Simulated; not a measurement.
Consider this model of amorphous IGZO (In9Ga9Zn9O37).

```
Ga9In9Zn9O37
1.0
    9.13147     0.22754     0.06657
    0.22735     9.29551    -0.07241
    0.06675    -0.07254     9.43059
In Ga Zn O
9 9 9 37
Direct
  0.23722   0.68211   0.95383
  0.34976   0.99469   0.71154
  0.62610   0.09608   0.43407
  0.90761   0.57274   0.73310
  0.98154   0.39839   0.03239
  0.41144   0.23903   0.14587
  0.53616   0.88581   0.08201
  0.98381   0.18011   0.65440
  0.24717   0.98455   0.35646
  0.22691   0.65801   0.59104
  0.00195   0.26511   0.34975
  0.57370   0.50818   0.05552
  0.38317   0.60973   0.29714
  0.31186   0.31833   0.50057
  0.68560   0.39912   0.53310
  0.69220   0.91666   0.73438
  0.69490   0.26618   0.85517
  0.90861   0.76075   0.06362
  0.57800   0.77244   0.47364
  0.77653   0.58215   0.27842
  0.14080   0.07186   0.03811
  0.93917   0.84431   0.46603
  0.81058   0.08627   0.13269
  0.23851   0.34102   0.82998
  0.50752   0.58481   0.76826
  0.08510   0.61629   0.31054
  0.03487   0.89409   0.79659
  0.23274   0.80340   0.73573
  0.08053   0.86699   0.00809
  0.43532   0.97328   0.49774
  0.33892   0.51832   0.47850
  0.32566   0.22264   0.67864
  0.73643   0.91434   0.52072
  0.82177   0.24858   0.00560
  0.85680   0.79783   0.77511
  0.23951   0.75889   0.40004
  0.00641   0.11236   0.21824
  0.02392   0.64683   0.55461
  0.76318   0.56564   0.07390
  0.53587   0.74207   0.27369
  0.91612   0.74836   0.26777
  0.49857   0.44158   0.22430
  0.28847   0.21043   0.33402
  0.33223   0.99969   0.13221
  0.52866   0.98247   0.85402
  0.97218   0.44001   0.25620
  0.13091   0.07637   0.81321
  0.76476   0.11833   0.73254
  0.20360   0.28192   0.02557
  0.29754   0.53508   0.77197
  0.71146   0.57963   0.46888
  0.81849   0.24946   0.46236
  0.76131   0.90111   0.04412
  0.06392   0.00282   0.51368
  0.52384   0.33748   0.95087
  0.69819   0.44642   0.73543
  0.52755   0.28749   0.51446
  0.60480   0.09904   0.21270
  0.47775   0.67369   0.97347
  0.09676   0.31841   0.51468
  0.55983   0.75793   0.67592
  0.01133   0.60951   0.94851
  0.00336   0.36888   0.79257
  0.23740   0.59517   0.15977
```

Computed with PBE, scalar-relativistic without spin-orbit coupling (plane waves to 420 eV, PAW). Neutral PBE cell, which sets geometry, pressure and energy: sampling: a 2×2×2 Γ-centred mesh; Fermi-Dirac width 0.01 eV; collinear spin, started from moments on atoms. The usual formal charges leave 2 holes over, so the level spacing at the Fermi energy parts defect or band states and needn't be the band gap. In the spin-polarised cell the level spacing at the Fermi energy can part levels of unlike spin.

It comes from a melt-quench run on a machine-learned potential (CHGNet), relaxed afterwards by DFT. O atoms were pushed apart under 1.9 Å during the dynamics, to hinder bonds among them. The hot cell started wider than the set density and was brought back towards it in steps. It is the lowest in DFT energy of 2 quenches. It is a model cell: composition and starting density were chosen by hand, and all elements were melted together. No dispersion term was used. Its density started from a set value of 5.84 and ended at 5.90 g/cm³. The quench (nominally 320 K/ps over its main leg) was far faster than any real one, so the model tends to hold more defects than a real film. One small periodic cell is one sample of the glass; other quenches scatter about these values. Volume and shape were free in the relaxation.

Problem. Give the pressure, the energy against reference phases and the spacing of the highest filled and lowest empty levels.

Solution. 
| Property | Result |
|---|---|
| Pressure on a 2×2×2 Γ-centred mesh | 0.16 GPa |
| Largest force and stress component on that mesh (the relaxation ran on the zone centre alone) | 0.11 eV/Å and 0.3 GPa |
| Energy relative to spinel ZnGa2O4 + bixbyite In2O3 + wurtzite ZnO + O2 gas (lowest mix at this level among the phases computed, not always the ambient ones) | 18.0 kJ/mol of atoms |
| Level spacing at the Fermi energy on a 2×2×2 Γ-centred mesh (PBE) | within the smearing (under twice its width) |
| Net moment | 0.30 μB (unpaired spins of both signs, a broken-symmetry state) |

At PBE the levels at the empty edge of the gap are localised (band-tail or defect states), and the nearest spread-out levels lie 0.9 eV apart at the zone centre. The missing electrons leave holes in defect levels or at the top of the filled states, and the levels at the Fermi energy are partly filled.

Bonds are counted up to In-In 3.12 Å, In-Ga 2.90 Å, In-Zn 2.90 Å, In-O 2.62 Å, Ga-Ga 2.68 Å, Ga-Zn 2.68 Å, Ga-O 2.42 Å, Zn-Zn 2.68 Å, Zn-O 2.44 Å, O-O 1.58 Å. Two cations that share two anions don't count as bonded, nor two that share one unless they lie closer than In-In 3.04 Å, In-Ga 2.82 Å, In-Zn 2.82 Å, Ga-Ga 2.61 Å, Ga-Zn 2.61 Å, Zn-Zn 2.61 Å.

A PBE run started with 1 μB on atoms that lack a bond or may hold spare charge kept moments and lay lower, so the cell was relaxed again with them.
